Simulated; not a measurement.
(Al,Lu)N: AlLu₇N₈

A 64-atom cell of (Al,Lu)N started in the wurtzite structure, site fractions Al 0.125, Lu 0.875, short-range order 0.00 among the nearest mixed sites (0 is random, a negative value favours unlike neighbours), space group P1 at the end. The cell is hypothetical: LuN itself takes the rock-salt structure. On relaxing, the cell left ideal wurtzite, and Lu has on average more than the four N neighbours it would have there, while Al keeps four.

Computed with PBE (plane waves to 420 eV, PAW). Scalar-relativistic, without spin–orbit coupling; PBE gaps are too small against experiment. Its k-point mesh 3×3×3, Fermi–Dirac width 0.01 eV.

The volume per atom is 15.20 Å³. The Lu–N bonds (within 1.22 times the sum of covalent radii) is 2.308 Å on average, from 2.146 to 2.696 (140) and the Al–N bonds (within 1.22 times the sum of covalent radii) is 2.006 Å on average, from 1.886 to 2.135 (16). The PBE gap over the mesh and listed points off it is 1.03 eV.

```
CELL_PARAMETERS angstrom
      1.94944    -9.89982    -4.81137
     -1.96051     9.91033    -4.81969
      9.56214     3.25452     4.81637
ATOMIC_POSITIONS crystal
  Lu 0.60870 0.27523 0.33111
  Lu 0.35838 0.40626 0.21252
  Lu 0.85681 0.90352 0.21000
  Lu 0.36204 0.89286 0.70407
  Lu 0.60545 0.52587 0.57917
  Lu 0.10939 0.02940 0.59504
  Lu 0.35837 0.64115 0.46730
  Lu 0.87373 0.15958 0.46699
  Lu 0.10885 0.77480 0.33249
  Lu 0.60787 0.02692 0.08147
  Lu 0.34151 0.15037 0.94894
  Lu 0.61087 0.78298 0.82809
  Al 0.08926 0.24623 0.83492
  Lu 0.86512 0.39777 0.70932
  Lu 0.10553 0.52216 0.07754
  Lu 0.85502 0.65373 0.95245
  Lu 0.18930 0.02948 0.16746
  Lu 0.94754 0.15096 0.04229
  Lu 0.43027 0.64050 0.02748
  Lu 0.94741 0.65059 0.54721
  Al 0.17246 0.25174 0.42436
  Lu 0.70131 0.78302 0.42202
  Lu 0.94960 0.40060 0.29673
  Lu 0.44609 0.89822 0.29456
  Lu 0.68940 0.52534 0.16356
  Lu 0.19011 0.77624 0.91008
  Al 0.91893 0.87817 0.79052
  Al 0.17598 0.49581 0.67715
  Lu 0.70894 0.03266 0.66945
  Lu 0.44023 0.15199 0.54138
  Lu 0.68551 0.27531 0.91415
  Lu 0.43131 0.40866 0.78357
  N  0.36357 0.03078 0.33048
  N  0.12249 0.17350 0.23292
  N  0.61386 0.66059 0.20443
  N  0.12208 0.63581 0.70095
  N  0.35034 0.28308 0.56835
  N  0.87962 0.79535 0.60685
  N  0.13011 0.40197 0.47939
  N  0.63148 0.92044 0.46010
  N  0.86641 0.53210 0.33328
  N  0.36128 0.78025 0.07863
  N  0.09570 0.90710 0.94130
  N  0.36796 0.55488 0.81618
  N  0.88818 0.02944 0.83235
  N  0.62151 0.16194 0.70721
  N  0.86543 0.28295 0.08130
  N  0.60970 0.41200 0.95084
  N  0.44288 0.28166 0.16478
  N  0.18741 0.39083 0.02073
  N  0.70428 0.91438 0.04041
  N  0.20053 0.90816 0.54476
  N  0.47234 0.55530 0.41841
  N  0.96141 0.04040 0.42256
  N  0.20209 0.65263 0.29449
  N  0.70723 0.16121 0.29478
  N  0.94999 0.78616 0.16616
  N  0.44083 0.03108 0.91174
  N  0.20525 0.18879 0.79516
  N  0.47846 0.80840 0.66452
  N  0.97926 0.28823 0.68993
  N  0.70295 0.40871 0.54266
  N  0.94978 0.53608 0.91408
  N  0.70432 0.66768 0.78690
```
